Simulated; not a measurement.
Step 5 of the relaxation of Al on the Si site + 1 H in 3C silicon carbide, charge 0: positions (Å) and forces (eV/Å). Level of theory: PBE, PAW (plane waves to 420 eV). 2×2×2 shifted k-points, no spin polarisation. The relaxation began from host sites, with small random moves. Other starts of this defect can end lower.

```
65
Lattice="8.7600 0.0000 0.0000 0.0000 0.0000 -8.7600 0.0000 8.7600 0.0000" Properties=species:S:1:pos:R:3:forces:R:3 pbc="T T T"
Al    -0.2616     0.2789     0.1777    0.3179   -0.1749   -0.1526
Si    -0.0131     2.2104    -2.2150   -0.0239    0.0514    0.0342
Si     2.1905     2.2078     0.0035   -0.0333   -0.0264    0.0477
Si     2.2070     0.0171    -2.1985    0.0555    0.0554   -0.0330
C      1.0932     3.2885    -1.1075    0.0056    0.0349   -0.0186
C      1.0908     1.0989    -3.2875    0.0125   -0.0636    0.0212
C      3.2829     1.1061    -1.0941   -0.0270   -0.0347   -0.0154
C      3.2853     3.2833    -3.3028   -0.0024   -0.0096    0.0117
Si     0.0007     4.3828    -0.0104   -0.0076   -0.0313   -0.0115
Si    -0.0132     6.5390    -2.2209   -0.0140   -0.0671    0.0462
Si     2.2830     6.4790    -0.0263    0.1114   -0.0406    0.1642
Si     2.1951     4.3703    -2.2076   -0.0331   -0.0236   -0.0127
C      1.2199     7.5221    -1.1866   -0.1907    0.2347    0.2118
C      1.0977     5.4712    -3.3017    0.0156    0.0198    0.0034
C      3.3350     5.4282    -1.1239   -0.0565    0.0719   -0.0380
C      3.2788     7.6669    -3.2901    0.0150   -0.0098    0.0277
Si    -0.0007     0.0037    -4.3894    0.0018   -0.0050   -0.0095
Si     0.0131     2.2240    -6.5487   -0.0051   -0.0354   -0.0288
Si     2.1898     2.1902    -4.3909   -0.0093    0.0189   -0.0203
Si     2.1868     0.0098    -6.5824   -0.0378    0.0024    0.0158
C      1.0966     3.3086    -5.4663    0.0392   -0.0013    0.0366
C      1.1447     1.1705    -7.6101    0.0014    0.0787    0.0083
C      3.2854     1.0918    -5.4822    0.0078    0.0024   -0.0009
C      3.2944     3.2969    -7.6723   -0.0039    0.0307   -0.0088
Si    -0.0019     4.3926    -4.3906   -0.0142   -0.0174   -0.0352
Si    -0.0055     6.5793    -6.5799   -0.0229   -0.0137   -0.0375
Si     2.1872     6.5754    -4.3919   -0.0167   -0.0048   -0.0155
Si     2.1936     4.3855    -6.5768   -0.0102   -0.0399    0.0438
C      1.0932     7.6696    -5.4884    0.0266    0.0207    0.0402
C      1.1040     5.4787    -7.6836    0.0162    0.0299   -0.0146
C      3.2842     5.4794    -5.4819   -0.0133    0.0351   -0.0072
C      3.2842     7.6608    -7.6835   -0.0297   -0.0653   -0.0481
Si     4.3794     0.0023    -0.0098    0.0521    0.0285    0.0153
Si     4.3754     2.1929    -2.2038    0.0181    0.0419   -0.0006
Si     6.5338     2.2283    -0.0303    0.0330   -0.0110    0.0448
Si     6.5544     0.0146    -2.2115   -0.0264    0.0002   -0.0347
C      5.4595     3.3031    -1.1129   -0.0208    0.0014   -0.0348
C      5.4577     1.0980    -3.3081   -0.0053   -0.0167    0.0362
C      7.5737     1.1899    -1.1936   -0.0329    0.0414   -0.0348
C      7.6635     3.3060    -3.3091   -0.0104    0.0007    0.0016
Si     4.3942     4.3717    -0.0042    0.0388   -0.0602    0.0186
Si     4.3919     6.5708    -2.2051   -0.0056   -0.0200   -0.0444
Si     6.5614     6.5772     0.0015   -0.0141   -0.0151    0.0290
Si     6.5666     4.3873    -2.2048    0.0066   -0.0139    0.0199
C      5.4738     7.6700    -1.1070   -0.0061    0.0156   -0.0041
C      5.4779     5.4781    -3.3032   -0.0046    0.0371    0.0194
C      7.6587     5.4800    -1.0972    0.0017   -0.0005   -0.0341
C      7.6660     7.6676    -3.2902   -0.0020    0.0384    0.0051
Si     4.3655     0.0040    -4.3835    0.0109    0.0139   -0.0495
Si     4.3764     2.1935    -6.5761    0.0212   -0.0003    0.0017
Si     6.5631     2.1979    -4.3883    0.0266    0.0082   -0.0310
Si     6.5404    -0.0101    -6.5493    0.0380    0.0482   -0.0179
C      5.4734     3.2902    -5.4862   -0.0120    0.0060    0.0031
C      5.4753     1.1011    -7.6740   -0.0520   -0.0121   -0.0160
C      7.6618     1.1022    -5.4808   -0.0109   -0.0101    0.0374
C      7.6628     3.2879    -7.6754   -0.0245    0.0456    0.0054
Si     4.3798     4.3831    -4.3930    0.0091   -0.0182   -0.0057
Si     4.3783     6.5704    -6.5769    0.0346    0.0105    0.0397
Si     6.5708     6.5732    -4.3925    0.0016   -0.0150   -0.0148
Si     6.5683     4.3882    -6.5776    0.0281   -0.0602   -0.0114
C      5.4534     7.6676    -5.4636   -0.0265   -0.0438    0.0093
C      5.4692     5.4716    -7.6737   -0.0165    0.0411   -0.0131
C      7.6701     5.4771    -5.4860   -0.0056    0.0254    0.0259
C      7.6001     7.6272    -7.6165   -0.0975   -0.0635    0.1057
H      0.8148    -0.9867    -0.1905   -0.0221   -0.0654   -0.2750
```

The cell's energy here lies 0.12 eV above the relaxed end, reached after 12 steps.
